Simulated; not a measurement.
Response to strain in ZnGeP2

The reference is ZnGeP2 in the chalcopyrite structure (space group I-42d, No. 122).

```yaml
crystal:
  lattice:
    - [-2.71213, 2.71213, 5.35485]
    - [2.71213, -2.71213, 5.35485]
    - [2.71213, 2.71213, -5.35485]
  atoms:
    - { symbol: Zn, position: [0.00000, 0.00000, 0.00000] }
    - { symbol: Zn, position: [0.75000, 0.25000, 0.50000] }
    - { symbol: Ge, position: [0.50000, 0.50000, 0.00000] }
    - { symbol: Ge, position: [0.25000, 0.75000, 0.50000] }
    - { symbol: P, position: [0.87500, 0.87334, 0.49834] }
    - { symbol: P, position: [0.12666, 0.62500, 0.00166] }
    - { symbol: P, position: [0.37500, 0.37666, 0.50166] }
    - { symbol: P, position: [0.62334, 0.12500, 0.99834] }
```

Strains are applied to the cell and any free atomic positions relax.

Calculations: PBEsol (PAW, without spin-orbit coupling).

```tsv
variant	hole mass	volume per atom	band gap
base	0.096 mₑ along c, 0.33 mₑ across (at Γ)	19.69 Å³	1.07 eV
isotropic strain +0.75 %	0.088 mₑ along c, 0.35 mₑ across (at Γ)	20.14 Å³	1.10 eV
isotropic strain +2.25 %	0.070 mₑ along c, 0.37 mₑ across (at Γ)	21.05 Å³	0.93 eV
isotropic strain +3.00 %	0.061 mₑ along c, 0.38 mₑ across (at Γ)	21.52 Å³	0.79 eV
```

Effective masses come from finite differences of ±0.01 Å⁻¹. No phonon test of stability was made.
